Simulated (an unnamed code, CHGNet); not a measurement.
For Cu2ZnSnSe4 (I-42m, No. 121), the machine-learned potential CHGNet-r²SCAN (trained on r²SCAN data) gives:

| Quantity | Value |
|---|---|
| lattice parameter a | 5.739 Å |
| lattice parameter c | 11.255 Å |
| formation enthalpy | -0.492 eV/atom |

Task: What does PBEsol (unnamed code, plane waves, PAW) give for the same quantities?

Result: 
- lattice constant a: 5.661 Å (falls by 1.4 %)
- lattice parameter c: 11.310 Å (increases by 0.5 %)
- formation enthalpy: -0.358 eV/atom (moves by +0.134 eV/atom)

Changes are worked out from the printed values.

Unless a cell is named, each level is at its own relaxed cell (CHGNet-r²SCAN 23.17, PBEsol 22.65 Å³/atom).

Levels without +SOC leave out spin–orbit coupling, which shifts energies and cells of such heavy elements.

The unnamed code's density-functional and Hartree–Fock values are scalar-relativistic unless marked +SOC, with PAW data made under PBE.
